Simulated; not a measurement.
## A computed series for In2HgTe4: response to strain

Start from In2HgTe4 (space group I-4, No. 82; a = 6.231 Å, c = 12.405 Å). Axes: x, y, z lie along a, b, c of the conventional cell.

Strains are applied to the cell and any free atomic positions relax.

Computed with PBEsol, PAW, 420 eV (spin-orbit coupling left out).

Notes on the quantities. energy relative to the base: free energy F.

```tsv
uniaxial strain ε_zz (%)	energy relative to the base (meV/atom)
0	0.0
0.75	0.3
1.5	?
2.25	2.1
3	3.7
```

Task: Fit ΔE = Aε² + Bε³ (ε in %) to the rows shown and predict the withheld row.

Result: Least squares on the printed values gives A = 0.443 and B = -0.011 meV/atom (largest residual 0.1 meV/atom); this predicts 1.0 meV/atom, and the run gives 1.0 meV/atom, in agreement.

No phonon test of stability was made.
